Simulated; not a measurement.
Starting geometry of a relaxation of a model of amorphous In21Ga21Zn21O82, as an ab initio quench left it, thermal displacements included (the thermostat lags, so the frame can be far hotter than the set 300 K). It is a model cell: composition and starting density were chosen by hand, and all elements were melted together. Formal charges leave 4 electrons over.

```yaml
crystal:
  lattice:
    - [12.18456, 0.00000, 0.00000]
    - [0.00000, 12.18456, 0.00000]
    - [0.00000, 0.00000, 12.18456]
  atoms:
    - { symbol: In, position: [0.68758, 0.00134, 0.74408] }
    - { symbol: In, position: [0.10220, 0.61952, 0.74601] }
    - { symbol: In, position: [0.21292, 0.90419, 0.55613] }
    - { symbol: In, position: [0.84165, 0.81051, 0.02550] }
    - { symbol: In, position: [0.01149, 0.35393, 0.78721] }
    - { symbol: In, position: [0.24203, 0.62885, 0.51376] }
    - { symbol: In, position: [0.09444, 0.21626, 0.56787] }
    - { symbol: In, position: [0.90160, 0.05899, 0.89102] }
    - { symbol: In, position: [0.84323, 0.19859, 0.61718] }
    - { symbol: In, position: [0.28988, 0.73970, 0.08456] }
    - { symbol: In, position: [0.15031, 0.48098, 0.20416] }
    - { symbol: In, position: [0.46838, 0.13712, 0.28811] }
    - { symbol: In, position: [0.79274, 0.50692, 0.73348] }
    - { symbol: In, position: [0.65891, 0.03445, 0.07174] }
    - { symbol: In, position: [0.37836, 0.37647, 0.43969] }
    - { symbol: In, position: [0.93459, 0.27458, 0.34924] }
    - { symbol: In, position: [0.71695, 0.25192, 0.86610] }
    - { symbol: In, position: [0.52872, 0.53598, 0.62254] }
    - { symbol: In, position: [0.35078, 0.00333, 0.08354] }
    - { symbol: In, position: [0.59219, 0.41528, 0.31497] }
    - { symbol: In, position: [0.88848, 0.81420, 0.26306] }
    - { symbol: Ga, position: [0.37328, 0.73537, 0.76053] }
    - { symbol: Ga, position: [0.48627, 0.78978, 0.51925] }
    - { symbol: Ga, position: [0.04215, 0.67350, 0.03119] }
    - { symbol: Ga, position: [0.36570, 0.99248, 0.70296] }
    - { symbol: Ga, position: [0.49389, 0.58626, 0.92480] }
    - { symbol: Ga, position: [0.41098, 0.47850, 0.13881] }
    - { symbol: Ga, position: [0.43074, 0.35927, 0.81105] }
    - { symbol: Ga, position: [0.53327, 0.84929, 0.97523] }
    - { symbol: Ga, position: [0.95264, 0.91198, 0.65983] }
    - { symbol: Ga, position: [0.04409, 0.25655, 0.04129] }
    - { symbol: Ga, position: [0.73452, 0.88810, 0.48734] }
    - { symbol: Ga, position: [0.12813, 0.70742, 0.34107] }
    - { symbol: Ga, position: [0.66860, 0.66824, 0.38580] }
    - { symbol: Ga, position: [0.88608, 0.70592, 0.81889] }
    - { symbol: Ga, position: [0.29835, 0.27659, 0.05557] }
    - { symbol: Ga, position: [0.64614, 0.70104, 0.14582] }
    - { symbol: Ga, position: [0.63402, 0.76094, 0.73901] }
    - { symbol: Ga, position: [0.89218, 0.55512, 0.25602] }
    - { symbol: Ga, position: [0.48715, 0.10641, 0.86213] }
    - { symbol: Ga, position: [0.20643, 0.95175, 0.28746] }
    - { symbol: Ga, position: [0.98547, 0.47467, 0.51270] }
    - { symbol: Zn, position: [0.90790, 0.70652, 0.52847] }
    - { symbol: Zn, position: [0.51319, 0.87683, 0.26606] }
    - { symbol: Zn, position: [0.89509, 0.07497, 0.18017] }
    - { symbol: Zn, position: [0.16306, 0.17444, 0.26820] }
    - { symbol: Zn, position: [0.56310, 0.00676, 0.50820] }
    - { symbol: Zn, position: [0.23710, 0.48193, 0.93019] }
    - { symbol: Zn, position: [0.75424, 0.43964, 0.48723] }
    - { symbol: Zn, position: [0.60540, 0.26441, 0.57125] }
    - { symbol: Zn, position: [0.70549, 0.15259, 0.36276] }
    - { symbol: Zn, position: [0.25217, 0.44225, 0.66187] }
    - { symbol: Zn, position: [0.34826, 0.17207, 0.52647] }
    - { symbol: Zn, position: [0.55784, 0.26321, 0.07976] }
    - { symbol: Zn, position: [0.15425, 0.87774, 0.85141] }
    - { symbol: Zn, position: [0.89430, 0.46413, 0.97129] }
    - { symbol: Zn, position: [0.39546, 0.65933, 0.32291] }
    - { symbol: Zn, position: [0.29056, 0.23690, 0.73229] }
    - { symbol: Zn, position: [0.68222, 0.48332, 0.04450] }
    - { symbol: Zn, position: [0.17947, 0.12215, 0.87603] }
    - { symbol: Zn, position: [0.98681, 0.01735, 0.42137] }
    - { symbol: Zn, position: [0.07376, 0.94352, 0.07988] }
    - { symbol: Zn, position: [0.82373, 0.28299, 0.11789] }
    - { symbol: O, position: [0.13165, 0.22457, 0.75197] }
    - { symbol: O, position: [0.82321, 0.43929, 0.15139] }
    - { symbol: O, position: [0.06064, 0.00809, 0.92828] }
    - { symbol: O, position: [0.39089, 0.90633, 0.57790] }
    - { symbol: O, position: [0.65283, 0.87802, 0.63316] }
    - { symbol: O, position: [0.18254, 0.18321, 0.02179] }
    - { symbol: O, position: [0.86794, 0.55216, 0.56194] }
    - { symbol: O, position: [0.30733, 0.87223, 0.78116] }
    - { symbol: O, position: [0.95207, 0.96452, 0.27981] }
    - { symbol: O, position: [0.95875, 0.43762, 0.36192] }
    - { symbol: O, position: [0.06950, 0.19869, 0.39564] }
    - { symbol: O, position: [0.36436, 0.97186, 0.26337] }
    - { symbol: O, position: [0.58678, 0.66236, 0.50788] }
    - { symbol: O, position: [0.87132, 0.25413, 0.78896] }
    - { symbol: O, position: [0.28838, 0.39020, 0.15253] }
    - { symbol: O, position: [0.42782, 0.47515, 0.30366] }
    - { symbol: O, position: [0.17802, 0.58346, 0.04256] }
    - { symbol: O, position: [0.10924, 0.72348, 0.88472] }
    - { symbol: O, position: [0.15738, 0.46709, 0.79074] }
    - { symbol: O, position: [0.26278, 0.31017, 0.56925] }
    - { symbol: O, position: [0.61531, 0.85766, 0.84633] }
    - { symbol: O, position: [0.69450, 0.24149, 0.03905] }
    - { symbol: O, position: [0.37185, 0.72523, 0.45297] }
    - { symbol: O, position: [0.36433, 0.51431, 0.55255] }
    - { symbol: O, position: [0.72996, 0.52529, 0.34535] }
    - { symbol: O, position: [0.82423, 0.19447, 0.25406] }
    - { symbol: O, position: [0.44697, 0.83590, 0.09661] }
    - { symbol: O, position: [0.56366, 0.70410, 0.27872] }
    - { symbol: O, position: [0.96934, 0.68717, 0.35466] }
    - { symbol: O, position: [0.78066, 0.27927, 0.47082] }
    - { symbol: O, position: [0.97493, 0.09784, 0.55877] }
    - { symbol: O, position: [0.15143, 0.04713, 0.18352] }
    - { symbol: O, position: [0.52416, 0.48762, 0.81042] }
    - { symbol: O, position: [0.58407, 0.02386, 0.22360] }
    - { symbol: O, position: [0.93987, 0.52156, 0.80381] }
    - { symbol: O, position: [0.10515, 0.89665, 0.68227] }
    - { symbol: O, position: [0.33311, 0.08996, 0.83375] }
    - { symbol: O, position: [0.90471, 0.64138, 0.96778] }
    - { symbol: O, position: [0.40788, 0.18005, 0.10328] }
    - { symbol: O, position: [0.30723, 0.32042, 0.90885] }
    - { symbol: O, position: [0.50318, 0.69816, 0.68772] }
    - { symbol: O, position: [0.25673, 0.65897, 0.69152] }
    - { symbol: O, position: [0.50594, 0.00666, 0.97994] }
    - { symbol: O, position: [0.76351, 0.78325, 0.38627] }
    - { symbol: O, position: [0.72894, 0.03432, 0.47742] }
    - { symbol: O, position: [0.61429, 0.61629, 0.01096] }
    - { symbol: O, position: [0.89110, 0.86786, 0.53466] }
    - { symbol: O, position: [0.36746, 0.62658, 0.17640] }
    - { symbol: O, position: [0.72750, 0.07438, 0.90731] }
    - { symbol: O, position: [0.19523, 0.56865, 0.33811] }
    - { symbol: O, position: [0.49996, 0.14637, 0.48384] }
    - { symbol: O, position: [0.86105, 0.01148, 0.73758] }
    - { symbol: O, position: [0.68599, 0.18140, 0.67492] }
    - { symbol: O, position: [0.39106, 0.49107, 0.98625] }
    - { symbol: O, position: [0.04183, 0.37841, 0.96114] }
    - { symbol: O, position: [0.79099, 0.69243, 0.17868] }
    - { symbol: O, position: [0.22274, 0.89197, 0.02548] }
    - { symbol: O, position: [0.01538, 0.56899, 0.16487] }
    - { symbol: O, position: [0.25821, 0.07550, 0.61407] }
    - { symbol: O, position: [0.41444, 0.71171, 0.90368] }
    - { symbol: O, position: [0.15378, 0.98304, 0.41980] }
    - { symbol: O, position: [0.74169, 0.66465, 0.75451] }
    - { symbol: O, position: [0.06125, 0.30148, 0.19373] }
    - { symbol: O, position: [0.33255, 0.22018, 0.35897] }
    - { symbol: O, position: [0.60213, 0.25775, 0.27765] }
    - { symbol: O, position: [0.56332, 0.41583, 0.12306] }
    - { symbol: O, position: [0.53979, 0.37801, 0.48505] }
    - { symbol: O, position: [0.87206, 0.84995, 0.86874] }
    - { symbol: O, position: [0.00365, 0.80640, 0.09535] }
    - { symbol: O, position: [0.95964, 0.72105, 0.68065] }
    - { symbol: O, position: [0.81909, 0.97393, 0.08681] }
    - { symbol: O, position: [0.12902, 0.76051, 0.49140] }
    - { symbol: O, position: [0.11867, 0.53449, 0.58749] }
    - { symbol: O, position: [0.67658, 0.43629, 0.62832] }
    - { symbol: O, position: [0.75798, 0.43500, 0.90456] }
    - { symbol: O, position: [0.50733, 0.03923, 0.71848] }
    - { symbol: O, position: [0.90883, 0.17132, 0.02770] }
    - { symbol: O, position: [0.66031, 0.83215, 0.06948] }
    - { symbol: O, position: [0.20404, 0.80011, 0.24228] }
    - { symbol: O, position: [0.97948, 0.34510, 0.60313] }
    - { symbol: O, position: [0.56395, 0.87676, 0.42680] }
    - { symbol: O, position: [0.54130, 0.24638, 0.87796] }
```

Level of theory: PBE, scalar-relativistic without spin-orbit coupling (plane waves to 420 eV, PAW). Sampling: the zone centre alone; Fermi-Dirac width 0.02 eV; no spin polarisation. The cell may change its volume, not its shape.

Neighbours within In-In 3.12 Å, In-Ga 2.90 Å, In-Zn 2.90 Å, In-O 2.84 Å, Ga-Ga 2.68 Å, Ga-Zn 2.68 Å, Ga-O 2.44 Å, Zn-Zn 2.68 Å, Zn-O 2.58 Å, O-O 1.58 Å count as bonded. Two cations that share two anions don't count as bonded, nor two that share one unless they lie closer than In-In 3.04 Å, In-Ga 2.82 Å, In-Zn 2.82 Å, Ga-Ga 2.61 Å, Ga-Zn 2.61 Å, Zn-Zn 2.61 Å.

Problem. What does the relaxation do?

Solution. The energy falls by 91 meV/atom in 67 steps, and the largest force component goes from 2.52 to 0.026 eV/Å. The run converged. The volume changes by +5.2 %, to 1902.6 Å³ (the energy change holds a step of up to some meV/atom where a fresh plane-wave basis is taken at the new cell). Stress components of up to 0.8 GPa stay. Mean coordination at one set of cut-offs (metal atoms count anions alone where O, N, F or Cl are present): In 5.71 to 5.71, Ga 4.38 to 4.29, Zn 4.38 to 4.14, O 3.71 to 3.62.

Problem. Which 6 atoms move most, and how (Å, apart from the cell's own change and a common shift)?

Solution. 
```json
[
 {"atom": "Ga37", "dx": "-1.33", "dy": "0.21", "dz": "-0.37"},
 {"atom": "O103", "dx": "1.04", "dy": "0.32", "dz": "0.85"},
 {"atom": "Zn52", "dx": "0.70", "dy": "0.55", "dz": "0.78"},
 {"atom": "O117", "dx": "-0.58", "dy": "0.96", "dz": "-0.03"},
 {"atom": "In13", "dx": "0.46", "dy": "0.73", "dz": "-0.62"},
 {"atom": "Ga39", "dx": "-0.80", "dy": "-0.05", "dz": "-0.50"}
]
```
